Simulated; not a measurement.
The parent structure is NbAs (space group I4_1md, No. 109; a = 3.4584 Å, c = 11.7637 Å; relaxed with 0.1 eV smearing).

Structures relaxed with r2SCAN, no spin-orbit coupling.

Base:

Simulated powder pattern, Mo Kα, λ = 0.71073 Å (kinematic, ideal powder, no thermal factors, no anomalous dispersion; the 10 strongest lines at most, above 2 %, up to 2θ = 40°):

| 2θ (°) | I/Imax (%) | hkl |
|---|---|---|
| 13.88 | 18 | (004) |
| 15.75 | 47 | (103) |
| 18.11 | 100 | (112) |
| 21.05 | 40 | (105) |
| 23.72 | 31 | (200) |
| 27.20 | 19 | (107) |
| 28.60 | 17 | (213) |
| 31.92 | 23 | (215) |
| 33.79 | 16 | (220) |
| 38.60 | 20 | (312) |

The change: every lattice vector is shortened by 5.84 %, atoms relaxed at fixed cell.

After the change:

Simulated powder pattern, Mo Kα, λ = 0.71073 Å (kinematic, ideal powder, no thermal factors, no anomalous dispersion; the 10 strongest lines at most, above 2 %, up to 2θ = 40°):

```csv
2θ (°),d (Å),I/Imax (%),hkl
14.75,2.769,18,(004)
16.73,2.442,47,(103)
19.24,2.126,100,(112)
22.37,1.832,40,(105)
25.21,1.628,30,(200)
28.92,1.423,19,(107)
30.41,1.355,17,(213)
33.96,1.217,22,(215)
35.96,1.151,15,(220)
38.74,1.072,15,(217)
```

The indices refer to the base's conventional cell; one index is shown for lines that coincide.

The cells carry an imposed strain or load. No phonon test of stability was made. All final runs are without spin polarisation.
